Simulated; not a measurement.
# Response to strain in ZrC

The reference is ZrC in the rock salt structure (space group Fm-3m, No. 225; relaxed with 0.1 eV smearing).

```yaml
crystal:
  lattice:
    - [0.00000, 2.35441, 2.35441]
    - [2.35441, 0.00000, 2.35441]
    - [2.35441, 2.35441, 0.00000]
  atoms:
    - { symbol: Zr, position: [0.00000, 0.00000, 0.00000] }
    - { symbol: C, position: [0.50000, 0.50000, 0.50000] }
```

Cartesian axes are those of the cell as printed.

Strains are applied to the cell and any free atomic positions relax; under biaxial strain the out-of-plane vector relaxes too.

All numbers come from PBE, PAW, 420 eV (without spin-orbit coupling).

Notes on the quantities. in-plane stress: mean in-plane stress (compression positive); energy relative to the base: free energy F.

```csv
case,ratio −ε⊥/ε∥,in-plane stress,energy relative to the base
base,–,–,0 meV/atom
"biaxial strain −2.50 %, plane normal [111], relaxed out of plane",0.57,___,+26 meV/atom
"biaxial strain −1.67 %, plane normal [111], relaxed out of plane",0.57,+8.5 GPa,+11 meV/atom
"biaxial strain −1.25 %, plane normal [111], relaxed out of plane",0.57,+6.3 GPa,+6.3 meV/atom
"biaxial strain −0.83 %, plane normal [111], relaxed out of plane",0.56,+4.1 GPa,+2.7 meV/atom
"biaxial strain +0.42 %, plane normal [111], relaxed out of plane",–,-2.0 GPa,+0.7 meV/atom
"biaxial strain +0.83 %, plane normal [111], relaxed out of plane",0.56,-3.9 GPa,+2.6 meV/atom
"biaxial strain +1.67 %, plane normal [111], relaxed out of plane",0.56,___,+11 meV/atom
"biaxial strain +2.08 %, plane normal [111], relaxed out of plane",0.56,-9.2 GPa,___
"biaxial strain +2.50 %, plane normal [111], relaxed out of plane",0.56,-10.9 GPa,+23 meV/atom
```

**Question.** What belongs in the blanks?

**Answer.** 
- biaxial strain −2.50 %, plane normal [111], relaxed out of plane, in-plane stress: +13.1 GPa
- biaxial strain +1.67 %, plane normal [111], relaxed out of plane, in-plane stress: -7.5 GPa
- biaxial strain +2.08 %, plane normal [111], relaxed out of plane, energy relative to the base: +16 meV/atom

No phonon test of stability was made. All final runs are without spin polarisation.
